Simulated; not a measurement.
# Response to strain in HgS

Start from HgS in the zinc blende structure (space group F-43m, No. 216; a = 5.992 Å). Axes: x, y, z lie along the cube axes.

Strains are applied to the cell and any free atomic positions relax; under biaxial strain the out-of-plane vector relaxes too.

All numbers come from PBE, no spin-orbit coupling.

Notes on the quantities. pressure: mean of the normal stresses, compression positive; energy relative to the base: free energy F.

| case | pressure | space group | energy relative to the base | shortest interatomic distance |
|---|---|---|---|---|
| base | 0.0 GPa | F-43m (No. 216) | 0 meV/atom | 2.594 Å |
| biaxial strain −2.03 %, plane normal [001], relaxed out of plane | 0.6 GPa | I-4m2 (No. 119) | +2.9 meV/atom | 2.585 Å |
| biaxial strain +0.64 %, plane normal [001], relaxed out of plane | -0.2 GPa | I-4m2 (No. 119) | +0.3 meV/atom | 2.597 Å |
| biaxial strain +2.07 %, plane normal [001], relaxed out of plane | -0.5 GPa | I-4m2 (No. 119) | +2.8 meV/atom | 2.604 Å |
| biaxial strain +0.29 %, plane normal [110], relaxed out of plane | -0.2 GPa | Imm2 (No. 44) | +0.1 meV/atom | 2.597 Å |
| uniaxial strain ε_xx = −0.13 % | 0.1 GPa | I-4m2 (No. 119) | 0.0 meV/atom | 2.593 Å |

A biaxial case was relaxed in a doubled cell and then solved in the primitive one. A case with no gap was solved on a k-mesh chosen for an insulator, which is coarse for it. Whether these cells are dynamically stable was not tested. The final runs are not spin-polarised.
